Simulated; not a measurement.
Base system: Pt in the fcc (Cu type) structure (space group Fm-3m, No. 225; a = 3.972 Å; relaxed with 0.1 eV smearing). Axes: x, y, z lie along the cube axes.

Computed with DFT with PBE, PAW potentials and a 420 eV plane-wave cutoff, no spin-orbit coupling, earlier PAW set.

Now apply this change: uniaxial stress, 3 GPa tension along x, with the cell and atoms free to relax against it.

Q: What happens to the mean lateral Poisson ratio?

A: The mean lateral Poisson ratio comes out as 0.39.

Q: What happens to the energy relative to the base?

A: The energy grows by 3.2 meV/atom.

Load acts through the strain it causes; cell and atoms are relaxed under it. Stability under load was not tested beyond the relaxation. The final runs are not spin-polarised.
